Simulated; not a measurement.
Results of G0W0@PBEsol (hard PAW, contour deformation, complete-basis limit) for AlH3 (R-3c, No. 167, 8 atoms in the cell; start COD 4343801).

Run with largest k mesh 6×6×6 (not extrapolated in the mesh).

Cell (measured lattice):

```yaml
crystal:
  lattice:
    - [2.22465, 1.28440, 3.93457]
    - [-2.22465, 1.28440, 3.93457]
    - [0.00000, -2.56880, 3.93457]
  atoms:
    - { symbol: Al, position: [0.00000, 0.00000, 0.00000] }
    - { symbol: Al, position: [0.50000, 0.50000, 0.50000] }
    - { symbol: H, position: [0.87800, 0.62200, 0.25000] }
    - { symbol: H, position: [0.25000, 0.87800, 0.62200] }
    - { symbol: H, position: [0.62200, 0.25000, 0.87800] }
    - { symbol: H, position: [0.12200, 0.37800, 0.75000] }
    - { symbol: H, position: [0.75000, 0.12200, 0.37800] }
    - { symbol: H, position: [0.37800, 0.75000, 0.12200] }
```

Estimate the band gap that the calculation returns.


- band gap = 4.20 eV (indirect)

Note: the correction to the complete basis was taken at k points off the band edges; cell and atoms aren't relaxed at this level; the gap holds a correction of +0.18 eV to the complete basis, taken at k points off the band edges; the gap is lowered by 0.04 eV for band edges off the mesh, as the parent functional finds them.

Computing time: very roughly 2.1 core-hours.

The program is a code for electronic structure.
